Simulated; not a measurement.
## The (110) surface of MnP-type NiSi in its 1x1 cell (cut with top plane 2 Ni, bottom plane 2 Ni), outermost plane spacing 0.53 Å in the ideal cut (one of several cuts of this face), with 2 Ni a cell over the bulk's ratio

Calculation: PBE (plane waves to 420 eV, PAW).

Slab: 30 atoms, Ni16Si14, 9.9 Å thick at the start (thin: gaps and levels are the slab's own); k 7x6x1, smearing 0.1 eV, dipole-corrected; all atoms relaxed; symmetry of the start imposed; no spin (magnetic order not tried), no spin-orbit, no U.

The work function of the top face is 4.48 eV and the energy released by relaxation is 1.08 eV. The cost is very roughly 40 core-minutes.
